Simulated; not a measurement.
The reference is KBr in the rock salt structure (space group Fm-3m, No. 225).

```xyz
2
Lattice="0.0000 3.3527 3.3527 3.3527 0.0000 3.3527 3.3527 3.3527 0.0000" Properties=species:S:1:pos:R:3 pbc="T T T"
K      0.0000     0.0000     0.0000
Br     3.3527     3.3527     3.3527
```

Cartesian axes are those of the cell as printed.

Level of theory: PBE/PAW, without spin-orbit coupling.

Base values:

```
Item                                Value
-----------------------------  ----------
Band gap                          4.31 eV
Shortest interatomic distance  6.336 bohr
```

It is then changed as follows: tensile biaxial strain of 1.50 % in the plane normal to [001], as in epitaxy on a mismatched substrate; the out-of-plane cell vector and the atoms relax.

Problem. What does the calculation give for the out-of-plane strain after the change?

Solution. The out-of-plane strain amounts to -0.49 %.

Problem. Estimate the effect on the band gap.

Solution. The band gap decreases by 0.06 eV, from 4.31 eV to 4.25 eV.

Problem. Predict the new shortest interatomic distance.

Solution. The shortest interatomic distance drops by 0.031 bohr to 6.305 bohr.

Stability against distortions was not tested.
